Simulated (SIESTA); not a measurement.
## One base run on PbI2 (P3m1, 21 atoms in the cell) and variants with one or more settings moved

```xyz
21
Lattice="4.6078 0.0000 0.0000 -2.3039 3.9905 0.0000 0.0000 0.0000 50.7074" Properties=species:S:1:pos:R:3 pbc="T T T"
Pb     0.0000     2.6603     9.1654
Pb     0.0000     2.6603    23.6667
Pb     0.0000     0.0000    45.3679
Pb     0.0000     2.6603    38.1081
Pb     0.0000     2.6603    30.8757
Pb     0.0000     2.6603    16.4307
Pb     0.0000     2.6603     1.9416
I      2.3039     1.3302    47.2319
I      0.0000     0.0000    21.8164
I      2.3039     1.3302     3.7995
I      2.3039     1.3302    39.9610
I      0.0000     0.0000     7.3110
I      2.3039     1.3302    18.2841
I      0.0000     2.6603    43.5039
I      0.0000     0.0000     0.0842
I      2.3039     1.3302    32.7326
I      0.0000     0.0000    29.0229
I      0.0000     0.0000    14.5769
I      2.3039     1.3302    11.0182
I      2.3039     1.3302    25.5205
I      0.0000     0.0000    36.2593
```

Base run A: LDA PW92, numerical atomic orbitals DZP, PseudoDojo LDA standard norm-conserving potentials (rewritten from UPF to PSML) (SIESTA), self-consistent single point.

Its settings: XC.functional = LDA; XC.authors = PW92; potentials = PseudoDojo LDA standard; PAO.BasisSize = DZP; PAO.EnergyShift = 0.005 Ry; MeshCutoff = 400 Ry; kgrid.MonkhorstPack = 3 3 1; OccupationFunction = FD; ElectronicTemperature = 10 K; MaxSCFIterations = 150; SCF.Mixer.Method = Pulay; SCF.Mixer.Weight = 0.1; SCF.Mixer.History = 6; SCF.DM.Tolerance = 1.0E-04.

The starting cell comes from a database of computed structures (which also holds hypothetical and non-ambient phases and stackings), without a prior relaxation at this level. Its lattice was rescaled by a random factor within 2.5 % of one. Spin-orbit coupling is off. Values carry the incompleteness of an atom-centred basis.

ΔF is the free energy per atom less that of run A. A dash stands where there is no value to compare (another energy zero or no entropy term, no result, no spin, no clean gap, or a mesh too coarse for one). Absolute energies have different zeros for different potentials, functionals, Hubbard and dispersion terms and are not compared across them.

Runs:
- B: SCF.DM.Tolerance: 1.0E-04 → default; SCF.DM.Converge: default → false; SCF.H.Converge: default → false; SCF.FreeE.Converge: default → true; SCF.FreeE.Tolerance: default → 1.0E-08 eV
- C: MeshCutoff: 400 Ry → 240 Ry
- D: kgrid.MonkhorstPack: 3 3 1 → 1 1 1 shifted by 0.5 0.5 0.5
- E: XC.functional: LDA → VDW; XC.authors: PW92 → BH; pseudopotentials: PseudoDojo LDA standard → PseudoDojo PBE standard [VDW BH]
- F: MaxSCFIterations: 150 → 300; SCF.Mixer.History: 6 → 3
- G: MaxSCFIterations: 150 → 300; SCF.Mixer.Weight: 0.1 → 0.01
- H: MeshCutoff: 400 Ry → 800 Ry
- I: SCF.DM.Tolerance: 1.0E-04 → 1.0E-03

```csv
run,ΔF (meV/atom),pressure (GPa),largest force (eV/Å),gap on the mesh (eV),k-points
A,0.00,-1.76,0.075,2.285,5
B,0.00,-1.76,0.075,2.285,5
C,0.00,-1.76,0.076,2.285,5
D,-618.9,-5.10,0.281,–,1
E,–,-0.29,0.195,2.417,5
F,0.00,-1.76,0.075,2.285,5
G,0.00,-1.76,0.075,2.285,5
H,0.00,-1.76,0.075,2.285,5
I,0.00,-1.76,0.075,2.285,5
```

Run D against A: The free energy goes down by 619 meV/atom, the pressure goes from -1.76 to -5.10 GPa and the largest force goes from 0.075 to 0.281 eV/Å. These shifts are sampling errors of a single k-point, not a better ground state. No mesh denser than 3 3 1 was run, so the convergence of run A with k-points is untested.

Run E against A: The pressure goes from -1.76 to -0.29 GPa, the largest force goes from 0.075 to 0.195 eV/Å and the gap on the mesh goes from 2.285 to 2.417 eV.
